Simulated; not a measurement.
InP (I-4m2), the program with PBE with spin-orbit coupling, rigid bands: Condition of this run: biaxial stress in (001) of 3 GPa (compression positive) (the target of the relaxation). band gap 0.67 eV, N_c = 4.49e17 cm⁻³ and N_v = 9.87e18 cm⁻³ at 300 K, conductivity masses along y (a = (0.00, 2.85, 3.04) Å; b = (2.85, 0.00, 3.04) Å; c = (2.85, 2.85, 0.00) Å) of 0.0683 mₑ (electrons) and 0.349 mₑ (holes). Take k_BT = 0.02585 eV.

Find the intrinsic carrier density and the intrinsic Fermi level.

n_i = √(N_c N_v) exp(−E_g/2k_BT) = 2.11e18 × exp(−12.96) = 5.0e12 cm⁻³. The level lies (k_BT/2) ln(N_v/N_c) = 40 meV from mid-gap (positive towards the conduction band). Each 0.1 eV added to the gap lowers n_i by a factor of 6.9.

What thermal injection velocity √(2k_BT/πm) limits a ballistic channel along the direction named?

2.06e7 cm/s for electrons and 9.11e6 cm/s for holes, a ratio of √(m_h/m_e) = 2.26, for dilute carriers.

Rigid, parabolic bands with the computed gap; masses take one relaxation time for all states. Geometry: cell and atoms relaxed with PBEsol.
